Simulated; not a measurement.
# Several settings converged on LaB6 (Pm-3m, 7 atoms in the cell)

```xyz
7
Lattice="4.1475 0.0000 0.0000 0.0000 4.1475 0.0000 0.0000 0.0000 4.1475" Properties=species:S:1:pos:R:3 pbc="T T T"
La     0.0000     0.0000     0.0000
B      3.3222     2.0738     2.0738
B      2.0738     0.8254     2.0738
B      2.0738     3.3222     2.0738
B      0.8254     2.0738     2.0738
B      2.0738     2.0738     3.3222
B      2.0738     2.0738     0.8254
```

Base method: PBE (plane waves, PAW).

Base settings: basis.ecutwfc = 420 eV; kpoints.mp_grid.grid = 8 8 8; hamiltonian.xc = pbe; hamiltonian.pseudopotentials = {kind: paw} (the program's default PAW files); scf.occupations.method = fermi_dirac; scf.occupations.width = 0.1 eV.

The count of work is k-points × plane waves × bands × iterations; it is no time. Core times come from one kind of shared machine, to one figure; runs under 30 s give none.

**Zone-centre phonons against the cutoff**

In this ladder: phonons.method = dfpt.

The mesh stays at the base's, so the ladder's end is converged at best in this setting alone.

Frequencies are those of the unrelaxed cell, without the LO-TO term of polar crystals.

Only quantities that move along the ladder and can be compared are tabulated.

```tsv
basis.ecutwfc	highest zone-centre frequency (cm⁻¹)	lowest optical frequency (cm⁻¹)
210 eV	1377.9	213.4
250 eV	1311.0	168.4
295 eV	1264.2	183.9
355 eV	1260.1	184.4
420 eV	1264.2	184.0
505 eV	1264.4	184.0
630 eV	1264.3	184.0
```

Coarsest basis.ecutwfc that holds the lowest optical frequency within 1 cm⁻¹ of the last step, with all finer ones: 295 eV; the step before is off by 16 cm⁻¹.

Coarsest basis.ecutwfc that holds the highest zone-centre frequency within 5 cm⁻¹ of the last step, with all finer ones: 295 eV; the step before is off by 47 cm⁻¹.

**Zone-centre phonons against the mesh**

In this ladder: phonons.method = dfpt.

Frequencies are those of the unrelaxed cell, without the LO-TO term of polar crystals.

Only quantities that move along the ladder and can be compared are tabulated.

| kpoints.mp_grid.grid | highest zone-centre frequency (cm⁻¹) | lowest optical frequency (cm⁻¹) | core time / last (rough) |
|---|---|---|---|
| 2 2 2 | 1303.1 | 187.0 | – |
| 3 3 3 | 1250.6 | 178.5 | – |
| 4 4 4 | 1258.8 | 182.1 | – |
| 5 5 5 | 1260.8 | 182.4 | – |
| 6 6 6 | 1263.6 | 183.1 | – |
| 10 10 10 | 1264.5 | 183.8 | 0.2 |
| 12 12 12 | 1264.1 | 183.8 | 0.2 |
| 15 15 15 | 1264.2 | 183.8 | 0.6 |
| 18 18 18 | 1264.3 | 183.8 | 1 |

Coarsest kpoints.mp_grid.grid that holds the lowest optical frequency within 2 cm⁻¹ of the last step, with all finer ones: 4 4 4; the step before is off by 5.2 cm⁻¹.

Coarsest kpoints.mp_grid.grid that holds the highest zone-centre frequency within 1 cm⁻¹ of the last step, with all finer ones: 6 6 6; the step before is off by 3.5 cm⁻¹.

**The size of a vacancy's supercell**

On LaB6 (Pm-3m, 14 atoms in the cell), and larger cells.

Steps: 2 x 1 x 1 supercell, one B atom taken out, nothing relaxed; 2 x 2 x 1 supercell, one B atom taken out, nothing relaxed; and so on, with the mesh thinned in proportion.

Only quantities that move along the ladder and can be compared are tabulated.

| atoms | energy of the cell with the vacancy less the whole one (holds the removed atom on the program's zero: only its change counts) (eV) | count of work / last | core time / last (rough) |
|---|---|---|---|
| 14 | 158.959 | 0.089 | – |
| 28 | 158.812 | 0.24 | 0.2 |
| 56 | 159.369 | 0.32 | 0.4 |
| 84 | 159.333 | 1.0 | 1 |

Smallest size that holds the energy of the cell with the vacancy less the whole one (holds the removed atom on the program's zero: only its change counts) within 0.1 eV of the last step, with all finer ones: 56, at 0.32 of the last step's count of work and about 0.4 of the last step's time; the step before is off by 0.52 eV.

On the base run: the starting cell has typed, rounded lattice constants, without a prior relaxation at this level. Its lattice was rescaled by up to half a per cent.

Left out of this page: 1 run of the series stopped by limits of time or memory.

Keys are those of the program.
